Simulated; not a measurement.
A computed series for Pd2Ge: pressure series

Take Pd₂Ge (space group P-62m, No. 189; a = 6.6903 Å, c = 3.4165 Å; a cell from a computed database, its experimental status unchecked) as the base.

Cell and atoms are relaxed at each pressure.

Level of theory: PBEsol, no spin-orbit coupling, earlier PAW set.

Notes on the quantities. enthalpy: H = E + PV relative to the base's energy.

| case | lattice parameter a | enthalpy |
|---|---|---|
| base | 6.690 Å | – |
| pressure −2 GPa | 6.696 Å | -0.18 eV/atom |
| pressure −1 GPa | 6.693 Å | -0.09 eV/atom |
| pressure 3 GPa | 6.693 Å | +0.27 eV/atom |
| pressure 7 GPa | 6.690 Å | +0.63 eV/atom |
| pressure 15 GPa | 6.717 Å | +1.33 eV/atom |
| pressure 30 GPa | 6.733 Å | +2.57 eV/atom |
| pressure 50 GPa | 6.675 Å | +4.13 eV/atom |
| pressure 75 GPa | 6.594 Å | +5.99 eV/atom |
| pressure 100 GPa | 6.527 Å | +7.75 eV/atom |

From pressure 50 GPa on, the axis ratio c/a lies over 15 % below the base's, so the cell there is far from its starting form. Load acts through the strain it causes; cell and atoms are relaxed under it. No phonon test of stability was made. Competing high-pressure phases were not computed. The final runs are not spin-polarised.
